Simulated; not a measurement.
(CaS)6/(CdS)6 rock salt (001) superlattice on CaS (CdS held in this type, which need not be the stable form), space group P4/nmm.

The geometry comes from a PBE relaxation.

```xyz
24
Lattice="4.0389 0.0000 0.0000 0.0000 4.0389 0.0000 0.0000 0.0000 33.1193" Properties=species:S:1:pos:R:3 pbc="T T T"
Ca     0.0000     0.0000    -0.0363
S      2.0194     2.0194    -0.0164
Ca     2.0194     2.0194     2.8448
S      0.0000     0.0000     2.8376
Ca     0.0000     0.0000     5.6922
S      2.0194     2.0194     5.6955
Ca     2.0194     2.0194     8.5520
S      0.0000     0.0000     8.5488
Ca     0.0000     0.0000    11.3995
S      2.0194     2.0194    11.4066
Ca     2.0194     2.0194    14.2805
S      0.0000     0.0000    14.2607
Cd     0.0000     0.0000    17.0057
S      2.0194     2.0194    17.0586
Cd     2.0194     2.0194    19.6893
S      0.0000     0.0000    19.6741
Cd     0.0000     0.0000    22.3447
S      2.0194     2.0194    22.3517
Cd     2.0194     2.0194    25.0188
S      0.0000     0.0000    25.0119
Cd     0.0000     0.0000    27.6743
S      2.0194     2.0194    27.6895
Cd     2.0194     2.0194    30.3578
S      0.0000     0.0000    30.3050
```

The numbers are results of PBE with spin-orbit coupling (plane waves to 420 eV, PAW), not measurements. PBE gaps are too small against experiment. Its k-point mesh 8×8×1, Fermi–Dirac width 0.01 eV.

List the levels next to the gap at Γ of this cell's own (folded) zone, from the top of the valence band (the table ends after a fixed count of bands, which can cut a degenerate set).


```json
[
 {"band": "v8", "E − E_v (eV)": "-0.567"},
 {"band": "v7", "E − E_v (eV)": "-0.567"},
 {"band": "v6", "E − E_v (eV)": "-0.547"},
 {"band": "v5", "E − E_v (eV)": "-0.547"},
 {"band": "v4", "E − E_v (eV)": "-0.468"},
 {"band": "v3", "E − E_v (eV)": "-0.468"},
 {"band": "v2", "E − E_v (eV)": "-0.401"},
 {"band": "v1", "E − E_v (eV)": "-0.401"},
 {"band": "c1", "E − E_v (eV)": "0.589"},
 {"band": "c2", "E − E_v (eV)": "0.589"},
 {"band": "c3", "E − E_v (eV)": "1.058"},
 {"band": "c4", "E − E_v (eV)": "1.058"},
 {"band": "c5", "E − E_v (eV)": "1.727"},
 {"band": "c6", "E − E_v (eV)": "1.727"},
 {"band": "c7", "E − E_v (eV)": "1.881"},
 {"band": "c8", "E − E_v (eV)": "1.881"}
]
```
